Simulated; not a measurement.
Band-edge transport in semiconductors and insulators: PbSe (Cmcm) under several functionals (unnamed code without spin-orbit coupling). The PBE cell:

Space group Cmcm (No. 63); a = 4.250 Å, b = 11.877 Å, c = 4.448 Å, α = 90.00°, β = 90.00°, γ = 90.00°

| atom | site | symmetry | x | y | z |
|---|---|---|---|---|---|
| Pb | 4c | m2m | 0.0000 | 0.6278 | 0.2500 |
| Se | 4c | m2m | 0.0000 | 0.1334 | 0.7500 |
(The calculation used a cell of 4 atoms; values per cell refer to that cell.)

| Functional | cell relaxed with | volume (Å³/atom) | band gap | electron conductivity mass | hole conductivity mass | Seebeck coefficient, n-type 1e19 cm⁻³ |
|---|---|---|---|---|---|---|
| PBE | PBE+d3bj | 28.07 | 0.71 eV | 0.145 mₑ | 0.21 mₑ | -189 μV/K |
| PBEsol | PBEsol+d3bj | 26.18 | 0.52 eV | 0.115 mₑ | 0.167 mₑ | -164 μV/K |
| r2SCAN | PBEsol+d3bj | 26.18 | [?] | [?] | [?] | [?] |

Q: Given the cheaper levels, estimate the r2SCAN row.

A: 
- r2SCAN, band gap: 0.98 eV
- r2SCAN, electron conductivity mass: 0.164 mₑ
- r2SCAN, hole conductivity mass: 0.194 mₑ
- r2SCAN, Seebeck coefficient, n-type 1e19 cm⁻³: -257 μV/K

For the band gap, PBE gives 0.71 eV and r2SCAN 0.98 eV: PBE lies 28 % below.

The PBE and r2SCAN rows stand on cells whose volumes differ by 7.2 %, so the difference holds the effect of the cell as well as that of the functional.

Masses are for dilute carriers at 300 K, harmonic means over directions unless an axis is named. Seebeck coefficients are for the stated density at 300 K, with one relaxation time for all states and whether or not that doping can be reached. Spin-orbit coupling is left out; without it the gap and masses of crystals with these elements can be far off.

PbSe (Cmcm) is not the form stable at room temperature and pressure; it is a metastable, high-pressure, high- or low-temperature or hypothetical form. PBEsol with a dispersion correction tends to overbind, so the cell can be several per cent short, in bad cases over ten, which usually narrows a gap: PbSe (Cmcm).
